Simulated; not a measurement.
Relaxation of the outer planes of the (111) surface of Ti3AlC in its 1x1 cell (cut with top plane C, bottom plane C), outermost plane spacing 1.21 Å in the ideal cut (one of several cuts of this face), with 1 C a cell over the bulk's ratio.

The numbers are results of PBE (plane waves to 420 eV, PAW), not measurements.

Model: 21-atom slab, C5Al4Ti12, 9.7 Å thick at the start (thin: gaps and levels are the slab's own), 8x8x1 mesh, Fermi-Dirac 0.1 eV, dipole correction, all atoms relaxed; held to the start's symmetry, so lower structures may exist; no spin, no spin-orbit, no U.

```
plane      atoms  bulk spacing to the next (Å)  relaxed spacing (Å)  change (%)         rumpling (Å)
-----  ---------  ----------------------------  -------------------  ----------  -------------------
1              C                         1.206                    ?           ?                 0.00
2      3 Ti + Al                         1.206                1.183        -2.0  0.13 (Ti outermost)
```

### Question
Complete the blanks.

### Answer

- 1, relaxed spacing (Å): 0.988
- 1, change (%): -18.1
